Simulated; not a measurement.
Consider a (001) superlattice of 6 layers of ZnO and 6 of GaN (both in the rock salt type), in-plane lattice that of ZnO; the cell holds Zn6O6Ga6N6 (ZnO and GaN held in this type, which need not be the stable form). Offsets are the edge of GaN less that of ZnO.

Levels used, each named beside its values: PBE (plane waves to 420 eV, PAW); HSE06 (plane waves to 420 eV, PAW). Geometries and values that name no level are of the first. No spin–orbit coupling; PBE gaps are too small against experiment. Its k-point mesh 8×8×1, Fermi–Dirac width 0.01 eV. HSE06 ran on meshes of its own (6×6×1, 7×7×5); its edges and gaps are taken over the mesh and over extra points off it, mostly where PBE has its edges.

Question: Predict its period, gap and band alignment.

Answer: period: 25.61 Å
in-plane lattice vector: 3.062 Å
strain of bulk GaN held on this lattice, in plane and along the normal: +1.45 %, then -1.37 %
PBE gap of the superlattice over the mesh and listed points off it: 0.37 eV
HSE06 gap of the superlattice over the mesh and listed points off it: 1.49 eV
valence offset, GaN less ZnO (PBE): +1.04 eV
valence offset, GaN less ZnO (HSE06 edges on the PBE line-up): +1.59 eV
